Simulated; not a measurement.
A computed series for GaN: thickness series

The reference is GaN in the rock salt structure (space group Fm-3m, No. 225).

```
CELL_PARAMETERS angstrom
      0.00000     2.10973     2.10973
      2.10973     0.00000     2.10973
      2.10973     2.10973     0.00000
ATOMIC_POSITIONS crystal
  Ga 0.00000 0.00000 0.00000
  N  0.50000 0.50000 0.50000
```

Cartesian axes are those of the cell as printed.

Free-standing slabs (2 atom(s) a layer) normal to the z axis with 15 Å of vacuum; in-plane cell held at bulk.

Method: PBEsol (plane waves to 420 eV, PAW, no spin-orbit coupling).

Notes on the quantities. layer's space group: with vacuum; excess energy per area of both faces: slab less bulk energy over the cell's area: twice a surface energy; uncertain by up to 0.3 J/m².

```csv
variant,band gap,layer's space group,excess energy per area of both faces
base,0.54 eV,–,–
1 layer,zero,P4/mmm (No. 123),–
2 layers,0.83 eV,P4/nmm (No. 129),2.05 J/m²
3 layers,zero,P4/mmm (No. 123),2.1 J/m²
4 layers,0.33 eV,P4/nmm (No. 129),2.11 J/m²
5 layers,zero,P4/mmm (No. 123),2.1 J/m²
6 layers,___,P4/nmm (No. 129),2.11 J/m²
7 layers,zero,P4/mmm (No. 123),2.1 J/m²
```

**Question.** Some entries are withheld; estimate them.

**Answer.** 
- 6 layers, band gap: 0.19 eV

The excess energy carries the mismatch between the slab's and the bulk's meshes. No phonon test of stability was made. The final runs are not spin-polarised. This is not the structure that GaN has at room temperature and ambient pressure. A zero or small gap of GaN can be the functional's error rather than a property of the material.

The program is a quantum-chemistry and plane-wave code.
